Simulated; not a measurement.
The slab is Si(111) 1x1 surface, 6 top atoms, 3 bilayers, bottom bilayer H-capped and fixed, every top atom capped by Br; cell 11.5 x 6.6 Å; about 7 Å thick over the host's atoms, 18 atoms held. Level of theory: PBE-D3(BJ) (plane waves to 420 eV, PAW). Sampling: 1x2x1 k points. The slab states were run without spin polarisation. No spin-orbit coupling. Slab thickness, cell and mesh are as stated and are not converged limits. Barriers come from a climbing-image nudged elastic band between relaxed ends, or a saddle search from its top (force threshold 0.05 eV/Å), without zero-point or thermal terms. A partial Hessian shows a single imaginary mode at the top, within the atoms moved. The ends were relaxed from one prepared geometry each.

The reaction: BCl3 swaps its Cl for the surface Br. Bonds to break: Si(17)-Br(31), B(a0)-Cl(a2). Bonds to form or keep: Si(17)-Cl(a2), Br(31)-B(a0).

Relaxed start, atoms near the reaction:

| atom | x (Å) | y (Å) | z (Å) |
|---|---|---|---|
| Si(1) | 1.918 | 3.343 | 9.517 |
| Br(15) | 1.935 | 3.366 | 11.753 |
| Si(16) | 3.833 | 0.022 | 9.517 |
| Si(17) | 5.750 | 3.342 | 9.480 |
| Si(18) | 5.749 | 1.119 | 8.743 |
| Si(19) | 3.828 | 4.448 | 8.743 |
| Si(20) | 5.750 | 1.122 | 6.398 |
| Si(21) | 3.831 | 4.445 | 6.398 |
| Br(30) | 3.845 | 6.686 | 11.753 |
| Br(31) | 5.759 | 3.379 | 11.713 |
| Si(32) | 7.665 | 0.023 | 9.518 |
| Si(33) | 9.582 | 3.342 | 9.517 |
| Si(35) | 7.671 | 4.448 | 8.744 |
| Si(37) | 7.670 | 4.445 | 6.398 |
| Br(46) | 7.655 | 6.686 | 11.754 |
| Br(47) | 9.578 | 3.365 | 11.754 |
| B(a0) | 5.632 | 3.085 | 15.128 |
| Cl(a1) | 7.176 | 2.265 | 15.124 |
| Cl(a2) | 5.566 | 4.831 | 15.168 |
| Cl(a3) | 4.153 | 2.153 | 15.090 |

Q: Predict the barrier and the reaction energy of this step.

A: Barrier 2.34 eV forward and 2.27 eV back, reaction energy +0.07 eV (the top comes from a saddle search started at the highest image of an unfinished band).

Q: How long are the bonds that change, at the top of the path?

A: 
```json
[
 {"pair": "Si(17)-Br(31)", "start (Å)": "2.23", "top (Å)": "2.65", "end (Å)": "6.20"},
 {"pair": "Si(17)-Cl(a2)", "start (Å)": "5.88", "top (Å)": "2.46", "end (Å)": "2.07"},
 {"pair": "Br(31)-B(a0)", "start (Å)": "3.43", "top (Å)": "2.09", "end (Å)": "1.91"},
 {"pair": "B(a0)-Cl(a2)", "start (Å)": "1.75", "top (Å)": "1.95", "end (Å)": "3.52"}
]
```
